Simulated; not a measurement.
System: rock-salt LaN. Method: r²SCAN (plane waves, PAW).

Numerical settings: plane-wave cutoff 560 eV, 18×18×18 k mesh, Fermi–Dirac smearing 0.05 eV, scalar-relativistic PAW data made under PBE.

Cell (relaxed at this level):

```yaml
crystal:
  lattice:
    - [0.00000, 2.65237, 2.65237]
    - [2.65237, 0.00000, 2.65237]
    - [2.65237, 2.65237, 0.00000]
  atoms:
    - { symbol: La, position: [0.00000, 0.00000, 0.00000] }
    - { symbol: N, position: [0.50000, 0.50000, 0.50000] }
```

Predict the band gap and Γ–Γ gap.


- band gap = 0.20 eV
- Γ–Γ gap = 3.53 eV

Spin–orbit coupling is not included; it can close the smallest gap of 0.20 eV.

Static lattice: no zero-point or thermal effects.
